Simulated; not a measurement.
Surface energy of the (110) surface of 3C silicon carbide in its 1x1 cell (cut with top plane C + Si, bottom plane C + Si), relaxed from an ideal cut (the real face may reconstruct), outermost plane spacing 1.55 Å in the ideal cut, from a spin-polarised start, worked from total energies, which count from the potentials' own zero.

Calculation: PBE (plane waves to 420 eV, PAW).

Set-up: 16 atoms, C8Si8, 10.8 Å thick at the start; mesh 8x6x1; 0.025 eV smearing; dipole correction on; all atoms relaxed; held to the start's symmetry, so lower structures may exist; spin-polarised from one start with parallel moments (other orders not tried), no spin-orbit, no U. The starting moment vanished.

| quantity | value |
|---|---|
| slab, C8Si8 | -7092.3635 eV |
| bulk cell, CSi, on the slab's in-plane mesh | -887.1601 eV |
| area of one face | 13.565 Å² |

Question: What surface energy follows, as the mean over the slab's two faces?

Answer: the slab holds N = 8 bulk cells, so E(slab) − N·E(bulk) = 4.917 eV. Divided by 2A = 27.13 Å² this is 181.2 meV/Å², and with 1 eV/Å² = 16.02 J/m², γ = 2.90 J/m².
